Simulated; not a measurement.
Band offset of MgO/Mg0.75Cd0.25O (001) on MgO by the potential line-up, from a (001) superlattice of 6 layers of MgO and 6 of Mg0.75Cd0.25O (both in the rock salt type), in-plane lattice that of MgO; the cell holds Mg42O48Cd6 (the alloy is one fixed pattern in a 16-atom cell, repeated, and so ordered). Offsets are the edge of Mg0.75Cd0.25O less that of MgO.

Values marked by level come from PBE (plane waves to 420 eV, PAW); HSE06 (plane waves to 420 eV, PAW). Geometries and values that name no level are of the first. Scalar-relativistic, without spin–orbit coupling; PBE gaps are too small against experiment. Its k-point mesh 5×5×1, Fermi–Dirac width 0.01 eV. HSE06 ran on meshes of its own (7×7×5, 3×3×4); its edges and gaps are taken over the mesh and over extra points off it, mostly where PBE has its edges.

| quantity (eV) | MgO | Mg0.75Cd0.25O |
|---|---|---|
| valence edge over the bulk's mean potential (HSE06) | 3.639 | 5.506 |
| conduction edge over the same (HSE06) | 9.813 | 7.822 |

In the superlattice the mean electrostatic potential energy in Mg0.75Cd0.25O lies +0.527 eV against that in MgO (PBE).

Q: Work out the offsets and the type of alignment.

A: Valence: 5.506 − (3.639) + (+0.527) = +2.39 eV. Conduction: 7.822 − (9.813) + (+0.527) = -1.46 eV. The junction is type I (straddling).
